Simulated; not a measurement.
Cell and atoms of amorphous Hf₁₈O₃₆C:

```
Hf18CO36
1.0
    8.91286     0.00000     0.00000
    0.00000     8.91286     0.00000
    0.00000     0.00000     8.91286
Hf O C
18 36 1
Direct
  0.31677   0.82414   0.31621
  0.62394   0.27192   0.73811
  0.10952   0.50205   0.87317
  0.01357   0.34019   0.52799
  0.63731   0.91881   0.50912
  0.41860   0.23592   0.40020
  0.67274   0.53354   0.45850
  0.00758   0.73815   0.60008
  0.00455   0.03134   0.28255
  0.62892   0.07190   0.15610
  0.19499   0.04928   0.60569
  0.48507   0.46270   0.11551
  0.48051   0.78945   0.94456
  0.29417   0.16642   0.98977
  0.37816   0.64847   0.64086
  0.85452   0.35931   0.20395
  0.81456   0.67741   0.02909
  0.94663   0.09043   0.87802
  0.60678   0.59731   0.94951
  0.51821   0.81488   0.71902
  0.78541   0.73240   0.54459
  0.24644   0.82437   0.55765
  0.03985   0.93086   0.73860
  0.11063   0.05793   0.05341
  0.69407   0.87298   0.03008
  0.45906   0.45639   0.35035
  0.04550   0.27965   0.80320
  0.41166   0.23157   0.17699
  0.38929   0.68840   0.14207
  0.29318   0.66658   0.84880
  0.94889   0.67373   0.83132
  0.12059   0.66929   0.36669
  0.51581   0.46582   0.63626
  0.84574   0.14519   0.08922
  0.70006   0.54988   0.20922
  0.94793   0.47641   0.03541
  0.75156   0.09036   0.77631
  0.23608   0.04306   0.36671
  0.78970   0.37880   0.62819
  0.03560   0.26920   0.29869
  0.32329   0.10804   0.78080
  0.12883   0.53593   0.63765
  0.77882   0.98279   0.34013
  0.96050   0.77502   0.17985
  0.54321   0.13413   0.56752
  0.50900   0.72328   0.44840
  0.28085   0.40335   0.99094
  0.98709   0.11541   0.52709
  0.50055   0.97986   0.33115
  0.24262   0.27559   0.53675
  0.89167   0.48548   0.39793
  0.43294   0.98851   0.04212
  0.66635   0.26307   0.29617
  0.58268   0.29061   0.96326
  0.05820   0.79228   0.30183
```

Methods: PBE, scalar-relativistic without spin-orbit coupling; r2SCAN, scalar-relativistic without spin-orbit coupling; HSE06, scalar-relativistic without spin-orbit coupling. Neutral PBE cell, which sets geometry, pressure and energy: sampling: a 2×2×2 Γ-centred mesh; Fermi-Dirac width 0.02 eV; no spin polarisation. Exact exchange is cut at the faces of this 9 Å cell, which leaves hybrid gaps a finite-size error.

The cell was made by melting and quenching with the CHGNet potential and then relaxed with DFT. O atoms were pushed apart under 1.9 Å during the dynamics, to hinder bonds among them. The hot cell started wider than the set density and was brought back towards it in steps. It is the lowest in DFT energy of 2 quenches. It is a model cell: composition and starting density were chosen by hand, and all elements were melted together. No dispersion term was used. Its density started from a set value of 8.91 and ended at 8.91 g/cm³. The quench (nominally 380 K/ps over its main leg) was far faster than any real one, so the model tends to hold more defects than a real film. A cell of this size samples the disorder only roughly. The volume was held where the preparation left it.

Give the pressure, the energy against reference phases and the spacing of the highest filled and lowest empty levels.


- Pressure on a 2×2×2 Γ-centred mesh: -1.05 GPa
- Largest force and stress component on that mesh (the relaxation ran on the zone centre alone): 0.15 eV/Å and 3.1 GPa
- Energy relative to HfO2 (P2_1/c) + graphite (lowest mix at this level among the phases computed, not always the ambient ones): 0.293 eV/atom
- Gap on a 2×2×2 Γ-centred mesh (PBE): 1.49 eV
- Gap at the zone centre (PBE): 1.59 eV
- Gap at the zone centre (r2SCAN): 1.80 eV
- Gap at the zone centre (HSE06): 2.48 eV

At PBE and the zone centre, how localised are the states just below and above the Fermi level (participation number: the atoms over which a state spreads)?

The highest filled state is spread over 7.8 atoms' worth, largest on C55, with weights by element (charge in smoothed Voronoi cells) O 0.38, Hf 0.34, C 0.28. The lowest empty state is spread over 15.2 atoms' worth, largest on Hf15, with weights by element (charge in smoothed Voronoi cells) Hf 0.61, O 0.36, C 0.02.

Bonds are counted up to Hf-Hf 3.34 Å, Hf-O 2.64 Å, Hf-C 2.51 Å, O-O 1.58 Å, O-C 1.70 Å, C-C 1.78 Å. Two cations that share two anions don't count as bonded, nor two that share one unless they lie closer than Hf-Hf 3.25 Å, Hf-C 2.44 Å, C-C 1.63 Å.

Added carriers, by PBE, scalar-relativistic without spin-orbit coupling on the zone centre alone. Charged cells keep the cell fixed and stand in a uniform background, with no image correction, at a width of 0.01 eV; where the count is odd the moment is locked at 1 μB, unless the neutral cell bore moments. Each starts from the undistorted neutral geometry alone. PBE's self-interaction favours spread-out carriers, so it can miss traps that a hybrid finds.

What happens at PBE when the cell takes an extra electron and the atoms relax?

Relaxation lowers the charged cell by 0.27 eV. The largest moves are O41 0.16 Å, Hf1 0.15 Å, O22 0.15 Å, O32 0.15 Å. The level that holds the added charge spreads over 7.6 atoms' worth, most on Hf1 (weight 0.26): a partly localised carrier. No bond crosses its cut-off with a change of over 0.15 Å (metal-metal contacts aside). Made neutral again at that geometry, the cell lies +0.52 eV from the neutral start.

What happens at PBE when the cell takes a hole and the atoms relax?

Relaxation lowers the charged cell by 0.76 eV. The largest moves are O32 0.67 Å, C55 0.38 Å, Hf8 0.30 Å, O22 0.24 Å. The level that was emptied spreads over 11.5 atoms' worth, most on C55 (weight 0.20): a partly localised carrier. Bonds broken: Hf8-O32. Made neutral again at that geometry, the cell lies +0.55 eV from the neutral start (a closed shell was imposed there, with levels 0.53 eV apart, so this is an upper bound).
